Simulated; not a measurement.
A run: ScCuO2 with a change (uniaxial strain ε_xx = −2.25 %); PBEsol, no spin-orbit coupling.

Input:

Input:
```yaml
crystal:
  lattice:
    - [3.1307980929, 0, 0]
    - [-1.5653990465, 2.7737602891, 0]
    - [0, 0, 11.2843429612]
  atoms:
    - { symbol: Cu, position: [0.3333333333, 0.6666666667, 0.25] }
    - { symbol: Cu, position: [0.6666666667, 0.3333333333, 0.75] }
    - { symbol: Sc, position: [0, 0, 0] }
    - { symbol: Sc, position: [0, 0, 0.5] }
    - { symbol: O, position: [0.3333333333, 0.6666666667, 0.0894714928] }
    - { symbol: O, position: [0.6666666667, 0.3333333333, 0.5894714928] }
    - { symbol: O, position: [0.3333333333, 0.6666666667, 0.4105285072] }
    - { symbol: O, position: [0.6666666667, 0.3333333333, 0.9105285072] }
basis: { ecutwfc: 420, ecutrho_ratio: 4, xc_grid: 2, fft_grid_basis: typed }
kpoints: { mp_grid: { grid: [12, 12, 3] } }
hamiltonian:
  xc: pbesol
  dispersion: none
  pseudopotentials: { kind: paw }
scf: { occupations: { method: fermi_dirac, width: 0.05 }, convergence: { dr2_threshold: 0.0000000008 } }
relax: { f_tol: 0.005, max_steps: 50 }
output: { forces: true, stress: true }
checkpoint: { write: state.ck, write_every: 1000 }
```

Output (explanatory and most iteration lines left out):

```
Relaxation: its limit of steps is 50 (relax.max_steps)
Pseudopotential: Cu, paw, valence charge 19
Pseudopotential: Sc, paw, valence charge 11
Pseudopotential: O, paw, valence charge 6
Crystal: 8 atoms, lattice volume = 97.994 Å³
Basis set: ecut = 420 eV, 1917 PW (Γ), exchange–correlation on 48×48×160 points (8 copies of the dense FFT grid, shifted against one another)
Bands: 51, of which v1, the nominal top of the filled ones, is band 42 counted from 1 (41 counted from 0)
Symmetry: 8 space group operations
Space group: Cmcm (ITA 63), of the structure as read, at distance tolerance 4.6e-5 Å
k-points: 86 of 432
Functional: x = pbesol(κ = 0.804, μ = 0.12345679012345678), c = pbesol(β = 0.046)
SCF iter   1: F=—  HF=-19652.749583 eV  |F-HF|=—  |Δ(HF+E_count)|=         —  Δρ=1.77e-2  dr2=2.30e-1  ethr=1.77e-3  ⟨swp⟩=5.7  Hψ=14917  notcnv=0  defer=11
SCF iter   2: F=—  HF=-19652.705852 eV  |F-HF|=—  |Δ(HF+E_count)|=   4.37e-2  Δρ=8.59e-3  dr2=4.36e-2  ethr=2.73e-4  ⟨swp⟩=2.4  Hψ=7882  notcnv=0  defer=90
SCF 1 converged in 10 iterations: F = -19652.693581 eV  dr2 = 1.43e-10
relax step   1: F+E_penalty+E_count = -19652.69358132 eV  Δ(F+E_penalty+E_count) = +0.000e0 eV  max|allowed force component| = 1.977e-1 eV/Å  Δτ_max = 0.0000 Å  (10 SCF iters, accepted)
Crystal: 8 atoms, lattice volume = 97.994 Å³
SCF iter   1: F=—  HF=-19652.696801 eV  |F-HF|=—  |Δ(HF+E_count)|=         —  Δρ=8.18e-4  dr2=2.15e-4  ethr=2.51e-7  ⟨swp⟩=2.0  Hψ=12812  notcnv=0  defer=90
SCF iter   2: F=—  HF=-19652.696776 eV  |F-HF|=—  |Δ(HF+E_count)|=   2.50e-5  Δρ=3.92e-4  dr2=4.85e-5  ethr=2.51e-7  ⟨swp⟩=2.6  Hψ=6083  notcnv=0  defer=90
SCF 2 converged in 7 iterations: F = -19652.696647 eV  dr2 = 7.35e-10
relax step   2: F+E_penalty+E_count = -19652.69664727 eV  Δ(F+E_penalty+E_count) = -3.066e-3 eV  max|allowed force component| = 9.617e-2 eV/Å  Δτ_max = 0.0054 Å  (7 SCF iters, accepted)
Crystal: 8 atoms, lattice volume = 97.994 Å³
SCF iter   1: F=—  HF=-19652.697812 eV  |F-HF|=—  |Δ(HF+E_count)|=         —  Δρ=6.88e-4  dr2=1.84e-4  ethr=2.28e-6  ⟨swp⟩=2.0  Hψ=8559  notcnv=0  defer=90
SCF iter   2: F=—  HF=-19652.697790 eV  |F-HF|=—  |Δ(HF+E_count)|=   2.14e-5  Δρ=3.22e-4  dr2=4.18e-5  ethr=2.20e-7  ⟨swp⟩=1.2  Hψ=5124  notcnv=0  defer=90
SCF 3 converged in 7 iterations: F = -19652.697670 eV  dr2 = 5.61e-10
relax step   3: F+E_penalty+E_count = -19652.69766992 eV  Δ(F+E_penalty+E_count) = -1.023e-3 eV  max|allowed force component| = 5.259e-3 eV/Å  Δτ_max = 0.0055 Å  (7 SCF iters, accepted)
Crystal: 8 atoms, lattice volume = 97.994 Å³
SCF iter   1: F=—  HF=-19652.697797 eV  |F-HF|=—  |Δ(HF+E_count)|=         —  Δρ=1.15e-4  dr2=1.91e-6  ethr=2.17e-8  ⟨swp⟩=2.0  Hψ=8001  notcnv=0  defer=90
SCF iter   2: F=—  HF=-19652.697678 eV  |F-HF|=—  |Δ(HF+E_count)|=   1.20e-4  Δρ=5.94e-5  dr2=5.30e-7  ethr=2.27e-9  ⟨swp⟩=2.5  Hψ=7996  notcnv=0  defer=90
SCF 4 converged in 6 iterations: F = -19652.697678 eV  dr2 = 1.90e-11
relax step   4: F+E_penalty+E_count = -19652.69767781 eV  Δ(F+E_penalty+E_count) = -7.897e-6 eV  max|allowed force component| = 2.960e-3 eV/Å  Δτ_max = 0.0008 Å  (6 SCF iters, accepted)
SCF converged after 6 iterations
Free energy (F): -19652.697678 eV
Internal energy: -19652.697678 eV  (E = F + TS)
E sigma→0 (E₀):  -19652.697678 eV
Fermi energy:    11.082589 eV
--- Forces (eV/Å), atoms counted from 1 ---
  atom   1  Cu    -0.00000000     0.00295983     0.00000000
  atom   2  Cu     0.00000000    -0.00295983     0.00000000
  atom   3  Sc    -0.00000000     0.00000000     0.00000000
  atom   4  Sc     0.00000000     0.00000000     0.00000000
  atom   5  O      0.00000000    -0.00160827    -0.00111621
  atom   6  O     -0.00000000     0.00160827    -0.00111621
  atom   7  O      0.00000000    -0.00160827     0.00111621
  atom   8  O     -0.00000000     0.00160827     0.00111621
--- Stress (GPa, compression-positive) ---
        5.205227       0.000000       0.000000
        0.000000       1.694650       0.000000
        0.000000       0.000000       2.621828
  P = ⅓ Tr σ = 3.1739 GPa (31.739 kbar)
--- Relaxed structure (4 steps of the walk, 4 accepted, 0 SCFs on fresh bases) ---
  atoms:
    - { symbol: Cu, position: [0.33240300178921467, 0.6648060035784296, 0.25] }
    - { symbol: Cu, position: [0.6675969982107851, 0.3351939964215704, 0.7500000000000001] }
    - { symbol: Sc, position: [1.4047181988336874e-20, 2.809436397716998e-20, -2.6667618561861263e-37] }
    - { symbol: Sc, position: [1.4047181988336844e-20, 2.809436397716998e-20, 0.5] }
    - { symbol: O, position: [0.33175986942118846, 0.6635197388423771, 0.09006415254072353] }
    - { symbol: O, position: [0.6682401305788115, 0.3364802611576229, 0.5900641525407235] }
    - { symbol: O, position: [0.33175986942118846, 0.6635197388423771, 0.40993584745927647] }
    - { symbol: O, position: [0.6682401305788115, 0.3364802611576229, 0.9099358474592765] }
```

Stability against distortions was not tested. No Hubbard U is applied. The final runs are not spin-polarised. The cell was made from ScCuO$_{2}$ (space group P6_3/mmc, No. 194) by this change: uniaxial strain ε_xx = −2.25 %.
